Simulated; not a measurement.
H on the 1x1 (100) surface of rock-salt TiC (cut with top plane C + Ti), one in a 2x2 cell, energies for each (37.6 Å²). Energies are against ½ H2(g), without zero-point or thermal terms; each row is named by its start.

Computed with PBE (plane waves to 420 eV, PAW).

Model: 33-atom slab, 6.6 Å thick at the start under the adsorbate (thin: gaps and levels are the slab's own), 5x5x1 mesh, Fermi-Dirac 0.1 eV, dipole correction, 16 atoms held, the rest relaxed; each run with such symmetry as its start has; no spin, no spin-orbit, no U, no dispersion correction.

A negative adsorption energy means that the adsorbate is more stable on the surface than in its reference. Heights count from the host atoms within 0.3 Å of the top one.

```csv
starting site,E_ads (eV),height (Å),nearest host atom (Å),bonded to,Δ work function (eV),lateral drift (Å)
top C,-0.47,1.24,C 1.12,C,-0.69,0.0
top Ti,1.64,1.85,Ti 1.79,Ti,1.25,0.0
hollow C-C-Ti-Ti,0.54,0.78,C 1.66,2 Ti,-0.28,0.0
bridge C-Ti (span 2.2 Å),-0.47,1.24,C 1.13,C,-0.69,1.0
```
